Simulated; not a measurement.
Worked example: self-consistent single point of SiNi (Pnma, 8 atoms in the cell) in the unnamed code.

Computed with PBEsol, default PAW files made with PBE (plane waves; the unnamed code).

```xyz
8
Lattice="5.2999 0.0000 0.0000 0.0000 3.2156 0.0000 0.0000 0.0000 5.9689" Properties=species:S:1:pos:R:3 pbc="T T T"
Ni     2.6796     0.8039     4.1496
Ni     0.0297     0.8039     4.8038
Ni     2.6203     2.4117     1.8193
Ni     5.2702     2.4117     1.1651
Si     3.6458     0.8039     0.4154
Si     0.9959     0.8039     2.5690
Si     1.6541     2.4117     5.5534
Si     4.3041     2.4117     3.3999
```
Moments meant for the start (each program seeds them in its own way; μB, in the order of the atoms Ni Ni Ni Ni Si Si Si Si): 2.0 2.0 2.0 2.0 0.0 0.0 0.0 0.0.

Reference input (self-consistent single point, DFT, PBEsol, plane waves, default PAW files made with PBE): basis.ecutwfc = 420 eV; kpoints.mp_grid.grid = 4 7 4; kpoints.mp_grid.shift = 0.5 0.5 0.5; hamiltonian.xc = pbesol; hamiltonian.pseudopotentials = {kind: paw} (the program's default PAW files); magnetization.spin_polarized = true; scf.occupations.method = cold; scf.occupations.width = 0.2 eV. This run's input differs from it in these lines:

Unnamed-code input:
```diff
@@ -24,3 +24,3 @@
 scf:
-  occupations: { method: cold, width: 0.2 }
+  occupations: { method: methfessel_paxton, width: 0.05 }
 output:
```

Log, with long lists cut:

```
SCF iter   1: F=—  HF=-25707.287466 eV  |F-HF|=—  |Δ(HF+E_count)|=         —  Δρ=1.85e-1 (↑1.85e-1 ↓1.29e-1)  dr2=2.88e0  dr2_m=2.24e1  M=0.945 μB ∫|m|=1.436 μB  β_m=0.30  ethr=3.10e-3  ⟨swp⟩=6.4  Hψ=7009  notcnv=0  defer=6
Mixer restart at iter 1: flushing history
all-band conjugate gradients solve this SCF's bands
preconditioner: auto → Kerker (q_TF=auto, 2.663 Å⁻¹)
   [... lines left out ...]
SCF iter  13: F=—  HF=-25710.145938 eV  |F-HF|=—  |Δ(HF+E_count)|=   2.06e-6  S|Δr|=    0.00e0  Δρ=7.47e-6 (↑7.47e-6 ↓7.31e-6)  dr2=1.71e-7  dr2_m=3.84e-11  M=-0.000 μB ∫|m|=0.000 μB  β_m=0.79  ethr=2.17e-9  ⟨swp⟩=2.0  Hψ=2936  notcnv=0  defer=206
SCF iter  14: F=-25710.145938 eV  HF=-25710.145938 eV  |F-HF|=1.53e-8  |Δ(HF+E_count)|=   2.61e-8  S|Δr|=    0.00e0  Δρ=2.24e-6 (↑2.24e-6 ↓2.19e-6)  dr2=1.63e-8  dr2_m=6.92e-13  M=-0.000 μB ∫|m|=0.000 μB  ethr=1.14e-10  ⟨swp⟩=9.6  Hψ=7815  notcnv=0
SCF 1 converged in 14 iterations: F = -25710.145938 eV  dr2 = 1.63e-8
WARN: the starting moments were not kept: the SCF closed with an absolute magnetisation of 1.0e-6 μB, where they sum to 8 μB in size (4 sites) …
   [... lines left out ...]
Absolute magnetization: 0.0000 μB (∫|ρ↑−ρ↓|, with the PAW one-centre terms)
Free energy (F): -25710.145938 eV
Fermi energy:    13.790348 eV
   [... lines left out ...]
  atom   8  Si     0.13761469     0.00000000     0.11026591
--- Stress (GPa, compression-positive) ---
      -10.152329       0.000000       0.000000
        0.000000      -8.438068       0.000000
        0.000000       0.000000     -14.293239
  P = ⅓ Tr σ = -10.9612 GPa (-109.612 kbar)
  The stress holds the Pulay correction. Without it, at fixed plane waves, as pw.x and ABINIT print it: P = -11.0040 GPa
```

The run converged in 14 iterations. Against the reference run the free energy is nearly the same (within 1 meV/atom), the pressure stays near -10.96 GPa while the yy stress (positive for compression) goes from -9.00 to -8.44 GPa and the largest force hardly changes (0.174 to 0.176 eV/Å). Both runs use the same 4×7×4 mesh, whose convergence was not tested. In a metal a narrower smearing needs a denser mesh, so the shift in the yy stress may come from k-point sampling and should not be read as a converged effect of the smearing.

The starting cell was generated: these elements placed on a structure prototype, without a prior relaxation; it need not be a known phase or ordering of this composition. The starting moments vanished: the run ended non-magnetic, which need not be the lowest state. The program warned that a starting moment was not kept. With a pressure of about -11 GPa the cell is away from its equilibrium volume at this level. The unnamed code's pressure includes its estimate of the finite-basis (Pulay) stress.
